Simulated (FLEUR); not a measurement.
Input and output of a self-consistent single point for HgI (I4/mmm, 4 atoms in the cell) (FLEUR).

Level of theory: LDA (Perdew-Zunger), all-electron FLAPW (FLEUR), scalar-relativistic valence in FLEUR.

The change in words: lattice scaled by 0.98. Reference geometry:
```yaml
crystal:
  lattice:
    - [-2.53522, 2.53522, 5.88584]
    - [2.53522, -2.53522, 5.88584]
    - [2.53522, 2.53522, -5.88584]
  atoms:
    - { symbol: Hg, position: [0.88844, 0.88844, 0.00000] }
    - { symbol: Hg, position: [0.11156, 0.11156, 0.00000] }
    - { symbol: I, position: [0.65442, 0.65442, 0.00000] }
    - { symbol: I, position: [0.34558, 0.34558, 0.00000] }
```

Reference input (self-consistent single point, DFT, LDA (Perdew-Zunger), all-electron FLAPW (FLEUR), scalar-relativistic valence): Kmax = 4.4 1/bohr; GmaxXC = 17.6 1/bohr; xcFunctional = pz; jspins = 1; l_soc = F; mode = hist; fermiSmearingEnergy = 0.00073499 Htr; mesh (inpgen div1-3) = 5 5 5; inpgen gamma flag = false; Gmax = 17.6 1/bohr; numbands = 0; maxIterBroyd = 40. This run's input differs from it in these lines:

```diff
@@ -3,5 +3,5 @@
 &input film=f /
--4.7908714657 4.7908714657 11.1226256134
-4.7908714657 -4.7908714657 11.1226256134
-4.7908714657 4.7908714657 -11.1226256134
+-4.6950547923 4.6950547923 10.9001727232
+4.6950547923 -4.6950547923 10.9001727232
+4.6950547923 4.6950547923 -10.9001727232
 1.0
@@ -46,5 +46,5 @@
          <bravaisMatrix>
-            <row-1>   -4.7908714657000004     4.7908714657000004    11.1226256134000003</row-1>
-            <row-2>    4.7908714657000004    -4.7908714657000004    11.1226256134000003</row-2>
-            <row-3>    4.7908714657000004     4.7908714657000004   -11.1226256134000003</row-3>
+            <row-1>   -4.6950547922999997     4.6950547922999997    10.9001727232000007</row-1>
+            <row-2>    4.6950547922999997    -4.6950547922999997    10.9001727232000007</row-2>
+            <row-3>    4.6950547922999997     4.6950547922999997   -10.9001727232000007</row-3>
          </bravaisMatrix>
```

Output, abridged:

```
 Iteration:     1   Distance:       7.90553023 me/bohr^3
 Iteration:     2   Distance:       7.29240923 me/bohr^3
 Iteration:     3   Distance:       3.79578699 me/bohr^3
 Iteration:     4   Distance:       0.95798176 me/bohr^3
 Iteration:     5   Distance:       0.68476591 me/bohr^3
   [... 7 lines left out ...]
 Iteration:    13   Distance:       0.00014467 me/bohr^3
 Iteration:    14   Distance:       0.00009247 me/bohr^3
 Iteration:    15   Distance:       0.00002986 me/bohr^3
 Iteration:    16   Distance:       0.00000339 me/bohr^3
 Reset of history
 Run finished successfully
 Stop message:
   Structural relaxation: new displacements generated

[file out, last iteration]
             iter=     17
[...]
          total density-effective poten   -9.3307996439E+04
          total charge density-energy d   -1.0773823566E+03
 Updated energy parameters for spin:           1
[...]
 fermi energy and band-weighting factors:

[...]
FERMIE:
          first approx. to ef    (T=0)  :   0.143599 htr   (energy of the highest occ. eigenvalue)
          number of occ. states  (T=0)  :        630
          first approx. to seigv (T=0)  : -56.242655 htr
          sum of weights of occ. states :  35.000000
          sum of semicore charge        :   0.000000 e
FERHIS:  Fermi-Energy by histogram:
          bandgap                     :   0.071343 htr
   [... lines left out ...]
          charge neutrality (T=0)     :   0.000000    (zero if the highest occ. eigenvalue is "entirely" occupied)
 Direct bandgap for spin            1 :    7.9670957193426872E-002  Htr
 ---->    free energy=                    -53528.7776340911 htr
   [... lines left out ...]
      extrapolation for T->0
 ---->    total electron energy=          -53528.7776340911 htr
 ***** TOTAL FORCES ON ATOMS *****
 TOTAL FORCE FOR ATOM TYPE=  1  X=  0.000   Y=  0.000   Z= -2.432
                       FX_TOT= 0.000000 FY_TOT= 0.000000 FZ_TOT=-0.002037
 TOTAL FORCE FOR ATOM TYPE=  2  X=  0.000   Y=  0.000   Z= -7.534
                       FX_TOT= 0.000000 FY_TOT= 0.000000 FZ_TOT=-0.003083
```

The run converged in 16 iterations. FLEUR gives forces in its relaxation mode, with a further iteration, so its stop message speaks of a relaxation. Against the reference run the free energy drops by 27.2 meV/atom, the largest force goes from 0.151 to 0.159 eV/Å and the gap on the mesh goes from 1.794 to 1.941 eV.

The starting cell comes from a database of computed structures (which also holds hypothetical and non-ambient phases and stackings), without a prior relaxation at this level. For this run, on top of that: lattice scaled by 0.98. Spin-orbit coupling is off. Values depend on the basis (sphere radii, cutoffs, local orbitals), which need not be converged.

Cost on one core of a shared machine: roughly 5 min.
